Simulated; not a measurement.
A 16-atom cell of Ga(N,As) started in the wurtzite structure, site fractions N 0.875, As 0.125, short-range order -0.14 among the nearest mixed sites (0 is random, a negative value favours unlike neighbours), space group Pm at the end. The mixed sublattice has 8 sites.

The mixing enthalpy is taken against the end members in the wurtzite type (which need not be the stable form of GaAs), relaxed in the same cell and mesh.

These are PBE (plane waves to 420 eV, PAW) values and carry that method's errors. Spin–orbit coupling is left out; PBE gaps are too small against experiment. Its k-point mesh 3×4×4, Fermi–Dirac width 0.01 eV.

```csv
cell,energy at zero smearing (eV)
GaN,-33343.342
GaAs,-69118.652
Ga8AsN7,-37813.168
```

Q: Work out the mixing enthalpy per mixed site and the interaction parameter Ω of a regular solution.

A: With x = 1/8 of the second end member, ΔH = [-37813.168 − 7/8 × (-33343.342) − 1/8 × (-69118.652)] / 8 = 261.0 meV against the separate end members. Ω = ΔH / x(1 − x) = 2386 meV.
